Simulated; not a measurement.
Cells marked so need not be the phases stable at ambient conditions, and some may be hypothetical.

 Where the default PAW files enter, the runs use the earlier of the program's two default sets.

The gap is the functional's own, uncorrected, and κ follows it; spin-orbit coupling is left out. Mid-gap values are interpolated between the computed energies.

A. SrBrF (P4/nmm, not sure to be the ambient phase, 6 atoms a cell, 21.9 Å³ an atom), along the normal of (100)
B. K4BeAs2 (R-3m, not sure to be the ambient phase, 7 atoms a cell, 34.4 Å³ an atom), along the normal of (001)
C. ScTa(PbO3)2 (Fm-3m, not sure to be the ambient phase, 10 atoms a cell, 13.8 Å³ an atom, -5 GPa at this level), along the normal of (111)
D. ZnAg2SnS4 (I-42m, not sure to be the ambient phase, 8 atoms a cell, 23.7 Å³ an atom, -2 GPa at this level), along the normal of (101)
E. WBr6 (R-3, not sure to be the ambient phase, 7 atoms a cell, 29.4 Å³ an atom), along the normal of (001)

### Question
Rank these by mid-gap decay constant of the slowest evanescent state (highest first), as r2SCAN gives it.

### Answer
A (0.37 1/Å), C (0.24 1/Å), B (0.20 1/Å), E (0.13 1/Å), D (0.07 1/Å)
